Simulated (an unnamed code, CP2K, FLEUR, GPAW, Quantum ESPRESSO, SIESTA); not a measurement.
One structure in several programs: FeTe2 (Pnnm, 6 atoms in the cell)

Self-consistent single point.

```xyz
6
Lattice="5.2440 0.0000 0.0000 0.0000 6.2428 0.0000 0.0000 0.0000 3.8745" Properties=species:S:1:pos:R:3 pbc="T T T"
Fe     0.0000     0.0000     0.0000
Fe     2.6220     3.1214     1.9372
Te     1.1764     2.2648     0.0000
Te     4.0677     3.9780     0.0000
Te     3.7984     0.8566     1.9372
Te     1.4456     5.3862     1.9372
```

All programs got the same cell, k-point mesh and kind of occupations (in the unnamed code's words: kpoints.mp_grid.grid = 3 3 4; scf.occupations.method = fermi_dirac; scf.occupations.width = 0.1 eV); potentials, basis and cutoffs are each program's usual ones.

```json
[
 {"code": "unnamed code", "model": "PBEsol, PAW files made with PBE", "pressure (GPa)": "-3.79", "largest force (eV/Å)": "0.248", "k-points": "12", "cutoff": "420 eV"},
 {"code": "CP2K", "model": "PBEsol, GPW, DZVP-MOLOPT-SR-GTH basis, GTH-PBE potentials (GTH_POTENTIALS)", "pressure (GPa)": "0.60", "largest force (eV/Å)": "0.321", "k-points": "19", "cutoff": "grid 600 Ry"},
 {"code": "FLEUR", "model": "PBEsol, all-electron FLAPW (FLEUR), scalar-relativistic valence", "pressure (GPa)": "–", "largest force (eV/Å)": "0.253", "k-points": "12", "cutoff": "Kmax 3.5 1/bohr"},
 {"code": "SIESTA", "model": "GGA PBEsol, numerical atomic orbitals DZP, PseudoDojo PBEsol standard norm-conserving potentials (rewritten from UPF to PSML)", "pressure (GPa)": "-3.98", "largest force (eV/Å)": "0.583", "k-points": "20", "cutoff": "grid 400 Ry"},
 {"code": "Quantum ESPRESSO", "model": "PBEsol, PSlibrary PAW (PBE) pseudopotentials", "pressure (GPa)": "-3.25", "largest force (eV/Å)": "0.244", "k-points": "12", "cutoff": "55 Ry"},
 {"code": "GPAW", "model": "PBEsol, GPAW PAW datasets PBEsol (made by gpaw-setup)", "pressure (GPa)": "-4.28", "largest force (eV/Å)": "0.220", "k-points": "12", "cutoff": "800 eV"}
]
```

A dash marks a value that a program does not give, or that is left out as unsure.

The spread over the programs that give each value: pressure within 4.88 GPa; largest force within 0.363 eV/Å.

The starting cell comes from a database of computed structures (which also holds hypothetical and non-ambient phases and stackings), without a prior relaxation at this level. On the unnamed code's run: Spin-orbit coupling is off. Spin polarisation is off, so a magnetic state, if there is one, cannot be reached. In the base run, with a pressure of about -4 GPa the cell is away from its equilibrium volume at this level.

### Question
Why do the programs differ, and what cannot be compared?

### Answer
Differences of this kind can come from the potentials, where these differ, and from what each basis and cutoff leave unconverged. The valence holds different numbers of electrons (unnamed code 96, CP2K 56, FLEUR 96, SIESTA 96, Quantum ESPRESSO 40, GPAW 40). The zero of total energies and Fermi levels follows the potentials and each program's conventions, so they are not compared here. CP2K and SIESTA use small atom-centred bases, whose incompleteness enters pressures, forces and empty levels differently from a plane-wave cutoff. FLEUR treats all electrons, but the usual bases taken here (sphere radii, linearisation, local orbitals, empty states) were not tested for convergence, so the values are no reference for the others. The unnamed code's pressure is given at a fixed set of plane waves, as the other plane-wave codes print theirs; with its correction for the finite basis it is -3.72 GPa. The programs reduce the same mesh by symmetry to different extents, which changes the work and not the result. In the pressure, CP2K (by 4.39) lies more than 1 GPa from the median of the plane-wave programs. In the force vectors, CP2K (by 0.097) and SIESTA (by 0.356) lie more than 0.08 eV/Å from the median of the plane-wave programs.

The shared mesh is coarse (it stands for a supercell whose shortest vector is 15 Å), so the values are not converged in it.

Left out of this page: ABINIT (with a known weakness of the program); Elk (not drawn, or without a comparable value).

Keys are those of the unnamed code.
